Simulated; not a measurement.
The reference is CdTe in the zinc blende structure (space group F-43m, No. 216; a = 6.489 Å).

One thing is altered: hydrostatic tension (pressure −1 GPa).

Levels (PAW): PBEsol (420 eV, no spin-orbit coupling); r2SCAN (500 eV, no spin-orbit coupling); HSE06 (420 eV, no spin-orbit coupling).

At the geometry relaxed with PBEsol, these levels gave the following band gaps, in shuffled order: (a) 0.57 eV, (b) 1.18 eV, (c) 1.53 eV.

Problem. Match each gap to its level.

Solution. (a) PBEsol; (b) r2SCAN; (c) HSE06.

Single points use the geometry relaxed with PBEsol. Spin-orbit coupling, missing from the scalar runs, can matter with Te. Load acts through the strain it causes; cell and atoms are relaxed under it. No phonon test of stability was made.
